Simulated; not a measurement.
Start from PbTe in the rock salt structure (space group Fm-3m, No. 225; a = 6.442 Å). Axes: x, y, z lie along the cube axes.

Now apply this change: biaxial strain +0.80 %, plane normal [001], relaxed out of plane (Cartesian); in-plane vectors clamped, the third vector and the atoms free.

Levels (PAW, earlier PAW set): PBEsol (420 eV, spin-orbit coupling left out); r2SCAN (500 eV, no spin-orbit coupling).

The geometry is relaxed with PBEsol.

| Quantity | Result |
|---|---|
| PBEsol lowest conduction level above the VBM at special points | N 0.68 eV; G 1.65 eV; R 1.65 eV; P 1.68 eV |
| PBEsol width of the top valence band | 2.77 eV |
| PBEsol pressure | -0.65 GPa |

With r2SCAN at the same geometry, the lowest conduction level above the VBM at special points changes from N 0.68 eV; G 1.65 eV; R 1.65 eV; P 1.68 eV to N 1.03 eV; G 1.89 eV; R 1.89 eV; P 1.93 eV; the width of the top valence band grows by 0.18 eV (2.77 eV → 2.95 eV); the pressure increases by 1.90 GPa to 1.25 GPa.

Single points use the geometry relaxed with PBEsol. Their cutoffs differ, which shifts pressures a little. With Pb and Te present, leaving out spin-orbit coupling can change the band edges. The levels and masses belong to the bands next to the band gap. Stability against distortions was not tested. Labels are those of the standard path for the strained cell's space group, I4/mmm; G is a separate point there, not the zone centre Γ.
